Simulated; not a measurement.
Start from WN (space group P-6m2, No. 187; a = 2.842 Å, c = 2.878 Å; relaxed with 0.1 eV smearing). Axes: x lies along a and z along c of the hexagonal cell.

Structures relaxed with PBEsol (PAW; 420 eV plane waves; no spin-orbit coupling).

Base:

Simulated powder pattern, Co Kα, λ = 1.79026 Å (kinematic, ideal powder, no thermal factors, no anomalous dispersion; the 14 strongest lines at most, above 2 %, up to 2θ = 90°):

```csv
2θ (°),I/Imax (%),hkl
36.25,46,(001)
42.66,99,(100)
57.19,100,(101)
76.94,7.7,(002)
78.10,22,(110)
89.27,28,(111)
```

The change: uniaxial stress, 2 GPa compression along x, with the cell and atoms free to relax against it.

After the change:

Simulated powder pattern, Co Kα, λ = 1.79026 Å (kinematic, ideal powder, no thermal factors, no anomalous dispersion; the 14 strongest lines at most, above 2 %, up to 2θ = 90°):

```csv
2θ (°),I/Imax (%),hkl
36.21,70,(001)
42.63,50,(010)
42.77,98,(100)
57.14,50,(011)
57.25,100,(101)
76.84,12,(002)
78.14,22,(110)
78.43,11,(2 -1 0)
89.29,28,(111)
89.57,14,(2 -1 1)
```

The indices refer to the base's conventional cell; one index is shown for lines that coincide. The space group is now Amm2 (No. 38).

Load acts through the strain it causes; cell and atoms are relaxed under it. Beyond what the load breaks, stability against distortions was not tested. The final runs are not spin-polarised.
